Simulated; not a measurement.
## TiCo2: pressure series

Consider TiCo₂ in the cubic Laves (MgCu2 type) structure (space group Fd-3m, No. 227; a = 6.553 Å; non-magnetic).

Cell and atoms are relaxed at each pressure.

Method: PBEsol (PAW; 420 eV plane waves; no spin-orbit coupling).

Notes on the quantities. enthalpy: H = E + PV relative to the base's energy.

| case | shortest interatomic distance | enthalpy |
|---|---|---|
| base | 231.7 pm | – |
| pressure −2 GPa | 232.4 pm | -0.15 eV/atom |
| pressure −1 GPa | 232.0 pm | -0.07 eV/atom |
| pressure 0.3 GPa | 231.6 pm | +0.02 eV/atom |
| pressure 0.7 GPa | 231.5 pm | +0.05 eV/atom |
| pressure 1.5 GPa | 231.2 pm | +0.11 eV/atom |
| pressure 3 GPa | 230.7 pm | +0.22 eV/atom |
| pressure 5 GPa | 230.1 pm | +0.36 eV/atom |
| pressure 7.5 GPa | 229.4 pm | +0.54 eV/atom |
| pressure 10 GPa | 228.6 pm | +0.72 eV/atom |

Load acts through the strain it causes; cell and atoms are relaxed under it. Whether these cells are dynamically stable was not tested. Competing high-pressure phases were not computed. Starting moments died away, wholly or in part, for the base; another magnetic solution may exist. The final runs are not spin-polarised.
